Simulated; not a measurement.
# What biaxial strain −2.50 %, plane normal [001], relaxed out of plane does to InP

Consider InP in the zinc blende structure (space group F-43m, No. 216; a = 5.878 Å). Axes: x, y, z lie along the cube axes.

Perturbation: compressive biaxial strain of 2.50 % in the plane normal to [001], as in epitaxy on a mismatched substrate; the out-of-plane cell vector and the atoms relax.

Computed with Kohn–Sham DFT with the PBEsol functional, run with PAW and 420 eV plane waves, no SOC. k-mesh 10×10×10 (Γ-centred); smearing 0.05 eV (Fermi–Dirac).

- Volume per atom = 24.80 Å³ (base 25.39 Å³)
- Space group = I-4m2 (No. 119) (base F-43m (No. 216))
- Shortest interatomic distance = 2.527 Å (base 2.545 Å)
- Energy relative to the base (free energy F) = +9.2 meV/atom
- Band gap = 0.59 eV (base 0.57 eV)
- Gap character = direct at Γ (base direct at Γ)
- Electron mass = 0.062 mₑ out of plane, 0.049 mₑ in plane (at Γ) (base 0.046 mₑ (at Γ))
- Valence-band top at Γ (three highest levels, from the VBM) = 0.00, 0.00, -0.27 eV (base 0.00, 0.00, 0.00 eV)
- Valley order (the lowest conduction-band minima on the path, energy above the VBM, named in the base's zone) = Γ 0.59 eV; L along [111] 1.30 eV; X along [010] 1.43 eV; X along [001] 1.73 eV (base Γ 0.57 eV; L along ⟨111⟩ 1.38 eV; X along ⟨100⟩ 1.65 eV)
- Out-of-plane strain = +2.73 %
- Ratio −ε⊥/ε∥ = 1.09
- Mean in-plane stress (compression positive) = +2.4 GPa

Final structure (turned so that z lies along the plane normal):

```yaml
crystal:
  lattice:
    - [4.05276, 0.00000, 0.00000]
    - [0.00000, 4.05276, 0.00000]
    - [2.02638, -2.02638, 3.01948]
  atoms:
    - { symbol: In, position: [0.00000, 0.00000, 0.00000] }
    - { symbol: P, position: [0.75000, 0.75000, 0.50000] }
```

Effective masses come from finite differences of ±0.01 Å⁻¹. No phonon test of stability was made. Labels are those of the standard path for the cell's own space group.
